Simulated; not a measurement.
Defect migration in silicon: interstitial K, charge state +1. Method: PBE, PAW (plane waves to 420 eV).

64-site cell at the relaxed PBE lattice, a 2×2×2 k-point mesh shifted by half a step, smearing 0.01 eV, spin-polarised, no finite-size correction. Static, classical nuclei. The charge state is imposed; whether it is stable for some Fermi level was not computed. Sites that were not tried may lie lower. On the k-point mesh the defect's levels are only partly filled at one site or more.

This geometry (a saddle point, 1.33 eV above the lowest site run) came from a spin-restricted run:

```yaml
crystal:
  lattice:
    - [10.94000, 0.00000, 0.00000]
    - [0.00000, 10.94000, 0.00000]
    - [0.00000, 0.00000, 10.94000]
  atoms:
    - { symbol: Si, position: [0.99905, 0.00276, 0.25721] }
    - { symbol: Si, position: [0.00962, 0.99883, 0.73275] }
    - { symbol: Si, position: [0.00085, 0.50021, 0.24945] }
    - { symbol: Si, position: [0.99969, 0.50009, 0.74851] }
    - { symbol: Si, position: [0.49892, 0.00037, 0.25096] }
    - { symbol: Si, position: [0.49845, 0.99968, 0.75036] }
    - { symbol: Si, position: [0.49883, 0.50243, 0.25069] }
    - { symbol: Si, position: [0.50110, 0.49948, 0.74906] }
    - { symbol: Si, position: [0.12790, 0.37702, 0.12582] }
    - { symbol: Si, position: [0.12415, 0.37603, 0.62351] }
    - { symbol: Si, position: [0.13057, 0.86917, 0.13177] }
    - { symbol: Si, position: [0.13271, 0.87169, 0.61667] }
    - { symbol: Si, position: [0.62138, 0.37853, 0.12468] }
    - { symbol: Si, position: [0.62672, 0.37466, 0.62465] }
    - { symbol: Si, position: [0.62060, 0.87105, 0.12976] }
    - { symbol: Si, position: [0.62224, 0.87724, 0.62290] }
    - { symbol: Si, position: [0.99908, 0.25786, 0.00233] }
    - { symbol: Si, position: [0.00078, 0.24997, 0.49969] }
    - { symbol: Si, position: [0.00948, 0.73333, 0.99837] }
    - { symbol: Si, position: [0.99963, 0.74898, 0.49958] }
    - { symbol: Si, position: [0.49883, 0.25150, 0.99987] }
    - { symbol: Si, position: [0.49882, 0.25116, 0.50192] }
    - { symbol: Si, position: [0.49842, 0.75083, 0.99921] }
    - { symbol: Si, position: [0.50100, 0.74961, 0.49896] }
    - { symbol: Si, position: [0.12780, 0.12625, 0.37652] }
    - { symbol: Si, position: [0.13066, 0.13234, 0.86869] }
    - { symbol: Si, position: [0.12416, 0.62405, 0.37552] }
    - { symbol: Si, position: [0.13265, 0.61721, 0.87132] }
    - { symbol: Si, position: [0.62142, 0.12518, 0.37803] }
    - { symbol: Si, position: [0.62058, 0.13020, 0.87071] }
    - { symbol: Si, position: [0.62666, 0.62513, 0.37427] }
    - { symbol: Si, position: [0.62226, 0.62342, 0.87677] }
    - { symbol: Si, position: [0.25058, 0.00041, 0.99994] }
    - { symbol: Si, position: [0.25482, 0.00065, 0.49726] }
    - { symbol: Si, position: [0.25484, 0.49777, 0.00018] }
    - { symbol: Si, position: [0.25005, 0.50026, 0.49974] }
    - { symbol: Si, position: [0.71321, 0.03201, 0.03165] }
    - { symbol: Si, position: [0.74890, 0.00036, 0.49939] }
    - { symbol: Si, position: [0.74889, 0.49990, 0.99991] }
    - { symbol: Si, position: [0.75052, 0.49949, 0.49902] }
    - { symbol: Si, position: [0.37512, 0.37552, 0.37501] }
    - { symbol: Si, position: [0.37755, 0.37600, 0.87438] }
    - { symbol: Si, position: [0.37752, 0.87494, 0.37542] }
    - { symbol: Si, position: [0.37403, 0.87510, 0.87461] }
    - { symbol: Si, position: [0.87768, 0.37871, 0.37814] }
    - { symbol: Si, position: [0.87458, 0.37746, 0.87431] }
    - { symbol: Si, position: [0.87458, 0.87479, 0.37690] }
    - { symbol: Si, position: [0.91338, 0.82065, 0.82017] }
    - { symbol: Si, position: [0.25113, 0.25009, 0.24967] }
    - { symbol: Si, position: [0.25383, 0.25539, 0.74627] }
    - { symbol: Si, position: [0.25379, 0.74680, 0.25485] }
    - { symbol: Si, position: [0.25218, 0.74894, 0.74851] }
    - { symbol: Si, position: [0.73904, 0.26412, 0.26360] }
    - { symbol: Si, position: [0.75265, 0.25045, 0.74944] }
    - { symbol: Si, position: [0.75263, 0.74982, 0.25006] }
    - { symbol: Si, position: [0.73852, 0.74087, 0.74037] }
    - { symbol: Si, position: [0.37551, 0.12492, 0.12445] }
    - { symbol: Si, position: [0.37566, 0.12528, 0.62510] }
    - { symbol: Si, position: [0.37565, 0.62559, 0.12483] }
    - { symbol: Si, position: [0.37691, 0.62434, 0.62385] }
    - { symbol: Si, position: [0.86493, 0.14674, 0.14631] }
    - { symbol: Si, position: [0.87459, 0.12486, 0.62218] }
    - { symbol: Si, position: [0.87458, 0.62266, 0.12442] }
    - { symbol: Si, position: [0.87388, 0.62316, 0.62270] }
    - { symbol: K, position: [0.96235, 0.99110, 0.99026] }
```
Cell charge +1.

Problem. What happens when spin polarisation is allowed, started from 2 μB about the defect?

Solution. The energy falls by 0.058 eV, to a state with a total moment of 1.50 μB (absolute moment 1.59 μB); the restricted run missed it. The total moment isn't a whole number because levels are partly filled across the k-point mesh, so the moment and the energy gain belong to this cell and mesh and may differ for an isolated defect.
